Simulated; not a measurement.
Take KNbO3 (space group P4mm, No. 99; a = 3.975 Å, c = 4.110 Å) as the base.

Level of theory: plane-wave PAW DFT at the r2SCAN level (unnamed code 500 eV), scalar-relativistic without spin-orbit coupling, earlier PAW set.

One change was made to it. Results:

```tsv
quantity	base	after
lattice parameter a	3.975 Å	3.955 Å
smallest direct gap	2.91 eV	2.92 eV
width of the top valence band	1.44 eV	1.35 eV
```

Task: Which change produced these results?
A. pressure 4.2 GPa
B. pressure 60 GPa
C. pressure 18 GPa

Result: A, pressure 4.2 GPa. For comparison, the lattice parameter a in the other runs: pressure 60 GPa gives 3.718 Å; pressure 18 GPa gives 3.889 Å.

Load acts through the strain it causes; cell and atoms are relaxed under it. Whether these cells are dynamically stable was not tested. Competing high-pressure phases were not computed. This is not the structure that KNbO3 has at room temperature and ambient pressure.
